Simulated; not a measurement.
Consider PbTe in the rock salt structure (space group Fm-3m, No. 225; a = 6.4424 Å). Axes: x, y, z lie along the cube axes.

Method: PBEsol (plane waves to 420 eV, PAW, no spin-orbit coupling), earlier PAW set.

Free-standing slabs (2 atom(s) a layer) normal to the z axis with 15 Å of vacuum; in-plane cell held at bulk.

One change was made to it. Results:

The band gap increases by 0.514 eV, from 0.65 eV to 1.17 eV; the excess energy per area of both faces (slab less bulk energy over the cell's area: twice a surface energy) amounts to 0.37 J/m²; the gap character comes out as direct at k = (0, 0.429, 0) in the run's primitive reciprocal basis.

### Question
What was done to the base?
(A) 2 layers
(B) 6 layers
(C) 3 layers

### Answer
A, 2 layers. For comparison, the band gap in the other runs: 3 layers gives 0.79 eV; 6 layers gives 0.94 eV.

Slab and bulk use different k-meshes, which limits the precision of the excess energy. With Pb and Te present, leaving out spin-orbit coupling can change the band edges. No phonon test of stability was made. Labels are those of the standard path for the cell's own space group.

The program is an electronic-structure code.
